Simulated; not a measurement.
## Ru on the 1x1 (100) surface of rock-salt TiC (cut with top plane C + Ti), one in a 2x2 cell, started at the site 'hollow C-C-Ti-Ti'

Host crystal: rock-salt TiC, a metal or without a clear band gap (PBE).

All values below come from PBE (plane waves to 420 eV, PAW).

Model: 33-atom slab, 6.6 Å thick at the start under the adsorbate (thin: gaps and levels are the slab's own), 5x5x1 mesh, Fermi-Dirac 0.1 eV, dipole correction, 16 atoms held, the rest relaxed; held to the start's symmetry, so lower structures may exist; spin-polarised, no spin-orbit, no U, no dispersion correction. The starting moment vanished. At the end it is bonded to 2 C + 2 Ti. In PBE it is, or lies within 0.03 eV of, the lowest of the starts that converged.

```json
{
  "adsorption energy against an atom of hcp Ru": "55.6 kcal/mol",
  "work_function_of_the_top_face": "3.44 eV",
  "change_of_the_work_function": "-1.01 eV",
  "change_of_the_step_from_the_bottom_to_the_top_vacuum_level_against_the_clean_slab": "-1.01 eV",
  "energy_released_by_relaxation": "2.96 eV",
  "height of the binding atom over the mean of the host atoms within 0.3 Å of the top one": "1.540 Å",
  "magnetic_moment_of_the_cell": "0.00 μB",
  "nearest_host_atoms_of_the_binding_atom": "C at 2.04 Å, C at 2.04 Å, Ti at 2.38 Å",
  "largest_move_of_a_host_atom": "0.19 Å",
  "cost": "about 30 core-minutes (a rough figure)"
}
```

A negative adsorption energy means that the adsorbate is more stable on the surface than in its reference.
